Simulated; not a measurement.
## CdSe with two functionals, Se → Pb

Start from CdSe in the wurtzite structure (space group P6_3mc, No. 186; a = 4.3827 Å, c = 7.1545 Å).

(Cell as relaxed with PBE.)

Levels (PAW): PBE (420 eV, no spin-orbit coupling); PBEsol (420 eV, spin-orbit coupling left out).

Each level relaxes its own structure.

| base | PBE | PBEsol |
|---|---|---|
| volume per atom | 29.75 Å³ | 28.13 Å³ |
| lattice parameter a | 4.383 Å | 4.302 Å |
| band gap | 0.54 eV | 0.54 eV |

The change: full substitution Se → Pb, then cell and atoms are relaxed.

```
quantity              PBE    PBEsol
---------------  --------  --------
volume per atom  36.32 Å³  33.61 Å³
band gap             zero      zero
```

PBE's volume per atom lies 2.71 Å³ above PBEsol's (8.1 %); the two agree on the band gap. Neither level is exact; PBEsol is the comparison here, not a measurement.

Stability against distortions was not tested. As relaxed here, CdPb is a hypothetical phase, not in the database extracts checked. CdPb (to P6_3/mmc) changed shape or symmetry markedly on relaxing and may have left the parent's structure type.
